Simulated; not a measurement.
**Worked sum: surface energy of the Au(111) slab, the mean of its two faces**

This concerns the surface energy of the Au(111) slab, the mean of its two faces. Reaction: 6 Au (fcc) → cell A.

A: a slab of Au (fcc, Fm-3m) cut along (111), 6 atoms, hexagonal cell of 2.94 Å (7.5 Å²), symmetry P-3m1, 12.0 Å thick under 16 Å of vacuum, in-plane vectors held at the crystal's; planes from bottom to top: Au × 6; all atoms within 0.5 Å of the crystal's sites, so no reconstruction; spin state with PBE: run without spin.

Setting: static, neutral cells (PAW) whose structures rest at the PBE level. The program runs with its default PAW set. Other levels take these structures. The lattices are those relaxed with PBE, so at other levels the solids can be strained, which adds to the spread. Spin-orbit coupling is left out.

Total energies of the cells in eV, at zero smearing width. They compare only within one column; the weights balance every element.

| cell | atoms | weight | PBE+D3(BJ) | LDA |
|---|---|---|---|---|
| A: Au(111) slab | 6 | +1 | -78898.47585 | -77188.23310 |
| Au (fcc) | 1 | −6 | -13149.95867 | -12864.89554 |

PBE+D3(BJ): (-78898.47585) − 6 × (-13149.95867) = 1.2761 eV; dividing by 2 × 7.487 Å² and converting at 16.022 J/m² per eV/Å² gives 1.37 J/m².

LDA: (-77188.23310) − 6 × (-12864.89554) = 1.1401 eV; dividing by 2 × 7.487 Å² and converting at 16.022 J/m² per eV/Å² gives 1.22 J/m².
